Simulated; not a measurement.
Consider a (10-10) superlattice of 3 layers of ZnSe and 1 of CdSe (both in the wurtzite type), in-plane lattice that of ZnSe; the cell holds Zn6Se8Cd2 (ZnSe held in this type, which need not be the stable form).

Computed with PBE (plane waves to 420 eV, PAW). No spin–orbit coupling; PBE gaps are too small against experiment. Its k-point mesh 6×4×2, Fermi–Dirac width 0.01 eV.

### Question
Predict its period and gap.

### Answer
The period comes out as 14.60 Å and the in-plane lattice vectors are 4.048 and 6.647 Å. The strain of bulk CdSe held on this lattice, in plane and along the normal is -7.65 and -7.10 %, then +8.19 % and the PBE gap of the superlattice over the mesh and listed points off it is 0.87 eV.
